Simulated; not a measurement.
The complex Ru vacancy + Ir on the Ru site in hcp Ru (the Ru site; Ru 2.72 Å away) and its isolated parts, neutral cells.

All values below come from PBE, PAW (plane waves to 420 eV). Set-up: 48-site cell; 4×4×4 shifted k-points; no spin–orbit coupling; not converged in cell size; the relaxation kept the symmetry of the starting site; flagged in the runs: for all three defects a host that isn't quite at rest in this cell.

| defect | charge | E_f, elements as references (eV) |
|---|---|---|
| Ru vacancy | 0 | 2.78 |
| Ir on the Ru site | 0 | -0.27 |
| Ru vacancy + Ir on the Ru site [started at the Ru site; Ru 2.72 Å away] | 0 | 2.44 |

Binding energy, the parts less the complex: 2.78 + -0.27 − (2.44) = 0.07 eV, within the error of this cell, so no clear binding.
